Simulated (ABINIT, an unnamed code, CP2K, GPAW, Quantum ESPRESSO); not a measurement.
## KF (Fm-3m, 2 atoms in the cell) computed with different codes at matched settings

Zone-centre phonon calculation.

```
KF
1.0
    0.00000     2.62442     2.62442
    2.62442     0.00000     2.62442
    2.62442     2.62442     0.00000
K F
1 1
Direct
  0.00000   0.00000   0.00000
  0.50000   0.50000   0.50000
```

Shared settings, as the unnamed code writes them: kpoints.mp_grid.grid = 6 6 6; scf.occupations.method = fixed. Potentials and cutoffs stand in the table.

```
code                                                                                 model  highest zone-centre frequency, without LO-TO term (cm⁻¹)  mean ε∞ at this mesh       cutoff
----------------  ------------------------------------------------------------------------  --------------------------------------------------------  --------------------  -----------
Quantum ESPRESSO                         PBE, SSSP 1.1.2 efficiency (PBE) pseudopotentials                                                       209                  2.02        50 Ry
GPAW                                          PBE, GPAW PAW datasets PBE (gpaw-data 1.0.1)                                                       210                     –       900 eV
unnamed                                                                     PBE, PAW files                                                       209                  2.02      default
ABINIT            PBE, norm-conserving pseudopotentials (PseudoDojo nc-sr-05 PBE standard)                                                       208                  2.02        42 Ha
```

A dash marks a value that a program does not give, or that is left out as unsure.

The starting cell comes from a database of computed structures (which also holds hypothetical and non-ambient phases and stackings), without a prior relaxation at this level. Its lattice was rescaled by a random factor within 2.5 % of one.

Keys are those of the unnamed code.
